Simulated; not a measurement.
# A hop of interstitial Na in rock-salt MgO, charge state +1

Consider interstitial Na in rock-salt MgO, charge state +1. Calculation: PBE, PAW (plane waves to 420 eV).

Cell of 64 host sites held at the relaxed PBE lattice; the Γ point alone; Fermi-Dirac width 0.01 eV, spin-restricted; finite-size errors left in. No zero-point or tunnelling terms. The charge state is imposed; whether it is stable for some Fermi level was not computed. Sites that were not tried may lie lower.

Barriers: single points on a 2×2×2 k-point mesh shifted by half a step at the bands' geometries.

```csv
Route,Start site over the lowest site run (eV),Hop (Å),Forward barrier (eV),Backward barrier (eV),Neighbours at the start,Neighbours at the saddle,Saddle order,"Forward, on the band's own sampling (eV)"
"a direct jump of Na between neighbouring voids, as the host atoms around it relax",0.00,2.11,0.59,0.59,4 Mg at 2.20; 4 O at 1.98 Å,"Mg at 2.06, Mg at 2.07; 2 O at 1.89 Å","not checked, on a symmetry element",0.57
```

Paths come from climbing-image nudged elastic band runs.  A band can be held on a symmetry element, so unchecked saddle points there may be too high.

The whole set of runs took very roughly 0.5 core-hours.
